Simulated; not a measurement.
Start of a relaxation of fcc Al (0 0 1) on cubic SrTiO3 (0 0 1) (film strained to the substrate, started from cuts of the bulks and a machine-learned relaxation; slabs Sr3Ti4O11 and Al12, which can lie off the formulas), prepared with a machine-learned potential:

```xyz
30
Lattice="3.9368 0.0000 0.0209 0.0000 3.9368 0.0623 -0.1877 1.4111 26.3984" Properties=species:S:1:pos:R:3 pbc="T T T"
Sr     0.1143     3.7156     3.0720
Ti     2.0912     1.7696     1.0773
O      0.1239     1.7578     1.0717
O      2.0981     3.7356     1.1033
O      2.0865     1.7394     3.0379
Sr     0.0965     3.6509     7.0157
Ti     2.0744     1.7133     5.0109
O      0.1064     1.7120     5.0292
O      2.0747     3.6801     5.0707
O      2.0648     1.6821     7.0213
Sr     0.0796     3.6006    10.9658
Ti     2.0564     1.6571     8.9759
O      0.0869     1.6519     8.9942
O      2.0552     3.6214     9.0359
O      2.0450     1.6222    10.9962
Ti     2.0398     1.5995    12.9204
O      0.0703     1.5698    12.9689
O      2.0351     3.5651    13.0023
Al     2.0092     5.2658    17.1511
Al     0.0408     3.3150    16.9276
Al     0.0433     5.3768    14.9828
Al     2.0151     3.4162    14.9503
Al     1.9831     5.1255    21.3550
Al     0.0151     3.1577    21.2379
Al     0.0281     5.1746    19.2238
Al     1.9968     3.2173    19.1120
Al     1.9474     5.0856    25.5487
Al    -0.0174     3.1174    25.5231
Al    -0.0074     5.1033    23.5574
Al     1.9655     3.1283    23.3211
```

All values below come from PBE (plane waves to 420 eV, PAW). No spin–orbit coupling; the runs are not spin-polarised. Its k-point mesh 8×8×1, Fermi–Dirac width 0.05 eV.

Held fixed: cell quantities a, b, gamma; free forces relaxed under 0.04 eV/Å.

Question: What does it relax into, and how much energy is released?

Answer: The energy falls by 0.199 eV, and the end has space group Pm.

```xyz
30
Lattice="3.9368 -0.0001 0.0242 -0.0001 3.9366 0.0725 -0.1660 1.4788 26.4502" Properties=species:S:1:pos:R:3 pbc="T T T"
Sr     0.1321     3.6811     3.1636
Ti     2.1130     1.7506     1.1489
O      0.1455     1.7531     1.0124
O      2.1138     3.7202     1.0710
O      2.1014     1.7133     3.0570
Sr     0.1084     3.6085     7.0553
Ti     2.0888     1.6766     5.0737
O      0.1209     1.6775     5.0243
O      2.0893     3.6455     5.0751
O      2.0768     1.6400     7.0327
Sr     0.0848     3.5359    10.9475
Ti     2.0650     1.6036     8.9891
O      0.0960     1.6029     9.0174
O      2.0643     3.5714     9.0626
O      2.0522     1.5665    11.0086
Ti     2.0407     1.5298    12.9151
O      0.0714     1.5269    13.0306
O      2.0398     3.4962    13.0672
Al     2.0135     5.3881    17.2464
Al     0.0463     3.4220    17.0636
Al     0.0591     5.4280    15.0594
Al     2.0276     3.4594    15.0230
Al     1.9872     5.3118    21.3509
Al     0.0188     3.3443    21.2730
Al     0.0322     5.3495    19.2909
Al     2.0006     3.3820    19.2372
Al     1.9601     5.2366    25.5653
Al    -0.0082     3.2670    25.5055
Al     0.0047     5.2725    23.5006
Al     1.9743     3.3063    23.3415
```
